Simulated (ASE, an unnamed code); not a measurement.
FeAl (CsCl type), cell Al27Fe27, started from the crystal [in the CHGNet run: it stayed crystalline; mean temperature 1183 K (target 1180 K); density 5.40 g/cm³, volume +3 % from the start crystal's], 1180 K. 6 frames were taken from MD with the machine-learned potential CHGNet 0.3.0 (ASE) and computed both with PBE in the unnamed code and with the machine-learned potential CHGNet 0.3.0.

```json
{
 "plane_wave_cutoff": "420 eV",
 "k-points": "one point, (1/4, 1/4, 1/4)",
 "Fermi-Dirac width": "0.102 eV",
 "spin": "not polarised; no spin-orbit coupling"
}
```

The cell was prepared with CHGNet: settle: 800 steps of 2.0 fs, 1180 K, Langevin with a Berendsen-type barostat every 10 steps; hold: 300 steps, 1180 K, NVT (Langevin) at the mean cell. The single k-point off the zone centre breaks the cell's symmetry and adds a spurious shear stress. A crystal that survives a few picoseconds in a small periodic cell needn't be the stable phase at this temperature. Local magnetic moments are left out. On the run's last frame a denser k-mesh moved the forces by 0.043 eV/Å rms, the static pressure by -0.16 GPa and the free energy by -6 meV/atom, which is about how far such values are converged.

### Question
Estimate the errors of the potential against DFT for these frames.

### Answer

```
Quantity                                                 Result
--------------------------------------  -----------------------
rms force component in DFT                            0.96 eV/Å
rms force difference, CHGNet less DFT                0.209 eV/Å
relative force difference                                  22 %
slope of CHGNet against DFT forces                         0.88
rms difference of relative energies                3.3 meV/atom
spread of DFT energies over the frames             2.9 meV/atom
static pressure, CHGNet less DFT                      +3.57 GPa
force difference by element             Al 0.186, Fe 0.231 eV/Å
```
Forces are off by 22 % of their rms size. The potential was trained on another code's PBE and PBE+U relaxation paths of database crystals (MPtrj), so part of the difference can be that of settings. Those paths were computed with spin polarisation, while the DFT here leaves out iron's moments, so the differences in force and pressure aren't the potential's error alone. A denser k-mesh moves the DFT forces of one frame by only 0.043 eV/Å rms and its pressure by -0.16 GPa, and its energy by -6 meV/atom. Whatever part of that energy shift is common to all frames cancels in relative energies. With one frame tested, that part isn't known, so how far the k-mesh affects the 3.3 meV/atom between the two methods' relative energies is open.
